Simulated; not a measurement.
Take NaNbO3 in the cubic perovskite structure (space group Pm-3m, No. 221; a = 3.944 Å; a model cell) as the base.

Structures relaxed with PBEsol, PAW, 420 eV (no SOC).

Base:

Simulated powder pattern, Cu Kα1, λ = 1.54056 Å (kinematic, ideal powder, no thermal factors, no anomalous dispersion; the 8 strongest lines at most, above 2 %, up to 2θ = 90°):

| 2θ (°) | I/Imax (%) | hkl |
|---|---|---|
| 22.52 | 93 | (100) |
| 32.07 | 100 | (110) |
| 45.98 | 46 | (200) |
| 51.79 | 35 | (210) |
| 57.16 | 38 | (211) |
| 67.06 | 26 | (220) |
| 71.73 | 16 | (300) |
| 76.28 | 16 | (310) |

Modification: every Na is replaced by H; the structure is relaxed again.

**Question.** Where do the lines fall after the change?

**Answer.** 
Simulated powder pattern, Cu Kα1, λ = 1.54056 Å (kinematic, ideal powder, no thermal factors, no anomalous dispersion; the 8 strongest lines at most, above 2 %, up to 2θ = 90°):

| 2θ (°) | d (Å) | I/Imax (%) | hkl |
|---|---|---|---|
| 22.66 | 3.922 | 100 | (100) |
| 32.26 | 2.773 | 41 | (110) |
| 46.26 | 1.961 | 23 | (200) |
| 52.11 | 1.754 | 38 | (210) |
| 57.52 | 1.601 | 16 | (211) |
| 67.50 | 1.387 | 13 | (220) |
| 72.21 | 1.307 | 17 | (221) |
| 76.80 | 1.240 | 7.2 | (310) |

The indices refer to each structure's own conventional cell; one index is shown for lines that coincide.

The magnetic state is the one reached from the starting moments; the real material's order can differ, and small cells can't hold many antiferromagnetic ones. No phonon test of stability was made. Seeded moments were not kept for Na → H. No Hubbard U is applied, and correlation can decide whether such a compound is a metal. Many cubic perovskites are stable only at high temperature; tilts and polar distortions were not tested.
